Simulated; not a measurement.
**Ligand and proton exchange on SiO2 surfaces**

Thin periodic slabs, each step in the surface cell of its own model. These are PBE-D3(BJ) (plane waves to 420 eV, PAW) values and carry that method's errors. Barriers come from a climbing-image nudged elastic band between relaxed ends, or a saddle search from its top (force threshold 0.05 eV/Å), without zero-point or thermal terms. Cells are small and meshes coarse, so shifts of a tenth of an eV or more with better settings are possible. Spin is allowed only where an open shell was expected (on metallic slabs mostly not); no spin-orbit coupling or Hubbard U; saddle order mostly unchecked; each end was relaxed from one prepared geometry.

```
step                                                                                                                                                                                                                                                                                adsorption (eV)  reaction energy (eV)  barrier (eV)
----------------------------------------------------------------------------------------------------------------------------------------------------------------------------------------------------------------------------------------------------------------------------------  ---------------  --------------------  ------------
beta-cristobalite SiO2(111) with single silanols: H2O attacks the fragment of BCl3 (once exchanged) and HCl forms, starting from the surface left by an earlier step (BCl3 exchanges a ligand with a surface O-H group and HCl forms), after HCl has left                                         -                 -0.55          0.46
beta-cristobalite SiO2(111) with single silanols: the surface fragment of Si2Cl6 exchanges a second ligand with a neighbouring O-H group, starting from the surface left by an earlier step (Si2Cl6 exchanges a ligand with a surface O-H group and HCl forms), after HCl has left                -                  1.25          2.29
beta-cristobalite SiO2(100) with geminal silanols: H2O attacks the fragment of BCl3 (twice exchanged) and HCl forms, starting from the surface left by an earlier step (the surface fragment of BCl3 exchanges a second ligand with a neighbouring O-H group), after HCl has left             -0.27                 -0.54          0.27
beta-cristobalite SiO2(111) with single silanols: H2O attacks the fragment of SnCl4 (twice exchanged) and HCl forms, starting from the surface left by an earlier step (the surface fragment of SnCl4 exchanges a second ligand with a neighbouring O-H group), after HCl has left            -0.37                  0.38           [?]
```

Task: Some entries are withheld; supply them.

Result: 
- beta-cristobalite SiO2(111) with single silanols: H2O attacks the fragment of SnCl4 (twice exchanged) and HCl forms, starting from the surface left by an earlier step (the surface fragment of SnCl4 exchanges a second ligand with a neighbouring O-H group), after HCl has left, barrier (eV): 0.72

The cristobalite slab is an idealised model of a hydroxylated silica surface, not a relaxed bulk phase.
